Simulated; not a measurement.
We consider L1₀ (CuAu-type) FePd, described by PBE0 (PAW).

Run with plane-wave cutoff 460 eV, 10×10×8 k mesh (along the axes of the cell as run), Fermi–Dirac smearing 0.05 eV, spin-polarised with parallel moments, scalar-relativistic PAW data made under PBE.

Cell (relaxed at this level):

```
CELL_PARAMETERS angstrom
      2.75335     0.00000     0.00000
      0.00000     2.75335     0.00000
      0.00000     0.00000     3.73824
ATOMIC_POSITIONS crystal
  Fe 0.00000 0.00000 0.00000
  Pd 0.50000 0.50000 0.50000
```
Starting moments (μB, in the order of the record's atoms Fe Pd): 3.0 0.0.

Problem. What does this level give for the magnetic moment (largest site, within a sphere)?

Solution. 
* **magnetic moment (largest site, within a sphere)**: 3.50 μB

Moments are spin moments.

The computed numbers hold no vibrational or temperature effects.
